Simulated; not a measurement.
**SnSe, pressure series**

Start from SnSe in the rock salt structure (space group Fm-3m, No. 225; a = 6.061 Å; a model cell).

Cell and atoms are relaxed at each pressure.

The values are results of PBE (plane waves to 420 eV, PAW, no spin-orbit coupling), not measurements.

Notes on the quantities. enthalpy: H = E + PV relative to the base's energy.

```tsv
change	shortest interatomic distance	enthalpy
base	3.030 Å	–
pressure 0.3 GPa	3.024 Å	+0.05 eV/atom
pressure 0.7 GPa	3.016 Å	+0.12 eV/atom
pressure 1.5 GPa	3.001 Å	+0.26 eV/atom
```

Load acts through the strain it causes; cell and atoms are relaxed under it. Stability against distortions was not tested. The base started in P3_121 and relaxed to Fm-3m at this level. All final runs are without spin polarisation.

The program is a quantum-chemistry and plane-wave code.
